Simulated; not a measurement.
## A computed series for Nb: thickness series

Consider Nb in the bcc (W type) structure (space group Im-3m, No. 229; a = 3.303 Å). Axes: x, y, z lie along the cube axes.

Free-standing slabs (1 atom(s) a layer) normal to [110] with 15 Å of vacuum; in-plane cell held at bulk.

Calculations: r2SCAN (PAW; 500 eV plane waves; no spin-orbit coupling).

Notes on the quantities. excess energy per area of both faces: slab less bulk energy over the cell's area: twice a surface energy; uncertain by up to 0.1 J/m²; layer's space group: with vacuum.

| variant | excess energy per area of both faces | thickness between the outermost nuclei | layer's space group | shortest interatomic distance |
|---|---|---|---|---|
| base | – | – | – | 5.405 bohr |
| 1 layer | – | – | Cmmm (No. 65) | 5.405 bohr |
| 2 layers | 4.48 J/m² | 2.12 Å | Cmme (No. 67) | [?] |
| 3 layers | 4.5 J/m² | 4.54 Å | Cmmm (No. 65) | [?] |
| 4 layers | 4.4 J/m² | 6.78 Å | Cmme (No. 67) | [?] |
| 5 layers | 4.5 J/m² | 9.13 Å | Cmmm (No. 65) | 5.246 bohr |
| 6 layers | 4.5 J/m² | 11.46 Å | Cmme (No. 67) | 5.246 bohr |
| 7 layers | 4.4 J/m² | 13.78 Å | Cmmm (No. 65) | 5.238 bohr |

Question: Estimate the withheld entries from the slab thicknesses and the bcc (110) stacking. The atoms were relaxed, so layer spacings within a slab can differ, and for 4 layers the thickness alone does not fix the value.

Answer: 
- 2 layers, shortest interatomic distance: 5.074 bohr
- 3 layers, shortest interatomic distance: 5.303 bohr
- 4 layers, shortest interatomic distance: 5.219 bohr

Slab and bulk use different k-meshes, which limits the precision of the excess energy. Stability against distortions was not tested. All final runs are without spin polarisation.
